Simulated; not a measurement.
We consider Te3As2 (within 0.1 Å of R-3m, No. 166, 40 atoms in the cell; start mp-9897), described by PBEsol (PAW).

Settings: plane-wave cutoff 520 eV, 4×2×4 k mesh (along the axes of the cell as run), Fermi–Dirac smearing 0.01 eV, scalar-relativistic PAW data made under PBE.

Cell (relaxed at this level):

As2Te3 is modelled in the monoclinic space group C2/m (No. 12), Pearson symbol mS10. Lattice parameters: a = 7.002 Å, b = 4.046 Å, c = 9.821 Å, α = γ = 90.00°, β = 103.69°. Te1 on 2a has 6 As at 2.956–2.959 Å (octahedral). Te2 on 4i is coordinated by 3 As at 2.826 Å (trigonal pyramidal). As on 4i has 6 Te at 2.826–2.959 Å (octahedral). (Neighbours: up to the widest gap in distance over summed covalent radii, below 1.35, at either atom.)
(The calculation used a cell of 40 atoms; values per cell refer to that cell.)

Question: Estimate the band gap that the calculation returns.

Answer: 
* **band gap**: 0.20 eV

Spin–orbit coupling is not included; it can close the smallest gap of 0.20 eV.

Static lattice: no zero-point or thermal effects.

A start named mp-… is a Materials Project structure, which need not be a measured phase.

The program is a quantum-chemistry and plane-wave code.
